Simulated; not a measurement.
NbCr2 in the cubic Laves (MgCu2 type) structure (space group Fd-3m, No. 227; non-magnetic)

```yaml
crystal:
  lattice:
    - [0.00000, 3.43520, 3.43520]
    - [3.43520, 0.00000, 3.43520]
    - [3.43520, 3.43520, 0.00000]
  atoms:
    - { symbol: Nb, position: [0.25000, 0.25000, 0.25000] }
    - { symbol: Nb, position: [0.00000, 0.00000, 0.00000] }
    - { symbol: Cr, position: [0.62500, 0.62500, 0.12500] }
    - { symbol: Cr, position: [0.62500, 0.12500, 0.62500] }
    - { symbol: Cr, position: [0.62500, 0.62500, 0.62500] }
    - { symbol: Cr, position: [0.12500, 0.62500, 0.62500] }
```

Method: PBEsol (PAW, without spin-orbit coupling). k-mesh 12×12×12 (Γ-centred); smearing 0.05 eV (Fermi–Dirac).

```json
{
 "volume_per_atom": "13.51 Å³",
 "density": "8.07 g/cm³",
 "band_gap": "zero",
 "total_energy": "-3731.313 eV/atom (σ→0; compares only within this code and set-up)"
}
```

Whether these cells are dynamically stable was not tested. Starting moments died away, wholly or in part, for the base; another magnetic solution may exist. All final runs are without spin polarisation.
